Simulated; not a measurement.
Base system: GaN in the zinc blende structure (space group F-43m, No. 216; a = 4.5485 Å).

(Cell as relaxed with PBE.)

Levels (PAW): PBE (420 eV, without spin-orbit coupling); PBEsol (420 eV, no spin-orbit coupling).

Each level relaxes its own structure.

| quantity | PBE | PBEsol |
|---|---|---|
| volume per atom | 11.76 Å³ | ___ |
| lattice parameter a | 4.549 Å | ___ |
| band gap | 1.54 eV | ___ |
| gap character | direct at Γ | ___ |
| electron mass | 0.14 mₑ | ___ |
| hole mass (degenerate bands, along [100]) | 0.14, 0.90, 0.90 mₑ | ___ |

Question: Given the PBE results, estimate those of PBEsol.

Answer: 
- volume per atom, PBEsol: 11.38 Å³
- lattice parameter a, PBEsol: 4.498 Å
- band gap, PBEsol: 1.70 eV
- gap character, PBEsol: direct at Γ
- electron mass, PBEsol: 0.15 mₑ
- hole mass (degenerate bands, along [100]), PBEsol: 0.16, 0.86, 0.86 mₑ

PBE's volume per atom lies 0.387 Å³ above PBEsol's (3.4 %); PBE's lattice parameter a lies 0.0504 Å above PBEsol's (1.1 %); PBE's band gap lies 0.16 eV below PBEsol's; the two agree on the gap character. Neither level is exact; PBEsol is the comparison here, not a measurement.

Masses are band curvatures over ±0.01 Å⁻¹ around the edge. No phonon test of stability was made. This is not the structure that GaN has at room temperature and ambient pressure.
